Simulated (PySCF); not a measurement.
PySCF 2.14.0, HF/def2-svp: C1N[C@@H]2C[C@H]1C[SiH2]2, 18 atoms. The geometry is a generated start, not checked to be a minimum at this level.

| Item | Value |
|---|---|
| task | energy |
| method | hf |
| basis | def2-svp |
| two-electron scheme | exact four-centre integrals |
| mf.init_guess | minao (default) |
| mf.DIIS | CDIIS (default) |
| mf.diis_space | 8 (default) |
| basis functions | 157 |

```xyz
18

C     -1.3829     0.2915    -0.7246
N     -0.6793    -0.9243    -1.2076
C      0.3290    -1.2501    -0.1705
C     -0.3129    -0.7170     1.1171
C     -0.6704     0.6748     0.5833
C      0.6760     1.4198     0.3085
Si     1.8417     0.0366    -0.4746
H     -1.3529     1.0887    -1.4738
H     -2.4323     0.0438    -0.5262
H     -1.3581    -1.6851    -1.2616
H      0.6700    -2.2873    -0.1635
H     -1.2045    -1.2908     1.3969
H      0.3681    -0.6817     1.9746
H     -1.3141     1.2519     1.2529
H      1.1369     1.7588     1.2413
H      0.5590     2.2556    -0.3866
H      2.9866    -0.2617     0.4268
H      2.1400     0.2766    -1.9123
```
Charge 0, spin multiplicity 1.

The reference run uses exact four-centre integrals. Each setting ran once; only counts and results are compared.

Settings tried, all else as in the reference:
- mol.max_memory = 200 MB, mf.direct_scf_tol = 1e-09
- mol.max_memory = 200 MB, mf.direct_scf_tol = 1e-07, mf.conv_tol = 1e-06 Hartree
- mol.max_memory = 200 MB, mf.direct_scf_tol = 1e-10
- mol.max_memory = 200 MB, mf.direct_scf_tol = 1e-08, mf.conv_tol = 1e-06 Hartree

Q: Which of these stay within 1.0 meV/atom in energy of the reference run?

A: Within it: mol.max_memory = 200 MB, mf.direct_scf_tol = 1e-10; mol.max_memory = 200 MB, mf.direct_scf_tol = 1e-09; mol.max_memory = 200 MB, mf.direct_scf_tol = 1e-08, mf.conv_tol = 1e-06 Hartree; mol.max_memory = 200 MB, mf.direct_scf_tol = 1e-07, mf.conv_tol = 1e-06 Hartree. No setting lies outside.

```
setting                                                                          energy against the reference
-------------------------------------------------------------------------------  ----------------------------
mol.max_memory = 200 MB, mf.direct_scf_tol = 1e-10                                       under 0.001 meV/atom
mol.max_memory = 200 MB, mf.direct_scf_tol = 1e-09                                       under 0.001 meV/atom
mol.max_memory = 200 MB, mf.direct_scf_tol = 1e-08, mf.conv_tol = 1e-06 Hartree          under 0.001 meV/atom
mol.max_memory = 200 MB, mf.direct_scf_tol = 1e-07, mf.conv_tol = 1e-06 Hartree               −0.061 meV/atom
```

Total energies are compared; such shifts often cancel in part in energy differences. The small max_memory forces a direct SCF, where direct_scf_tol acts; the reference holds its integrals in memory. Also tried and not ranked: mol.max_memory = 200 MB, mf.direct_scf_tol = 1e-08 (ended without SCF convergence in 50 cycles); mol.max_memory = 200 MB, mf.direct_scf_tol = 1e-11 (same energy as a listed run); mol.max_memory = 200 MB, mf.direct_scf_tol = 1e-12 (same energy as a listed run); mol.max_memory = 200 MB (same energy as a listed run); mol.max_memory = 200 MB, mf.direct_scf_tol = 1e-06, mf.conv_tol = 1e-06 Hartree (ended without SCF convergence in 50 cycles). The tolerance is a choice made for this comparison.
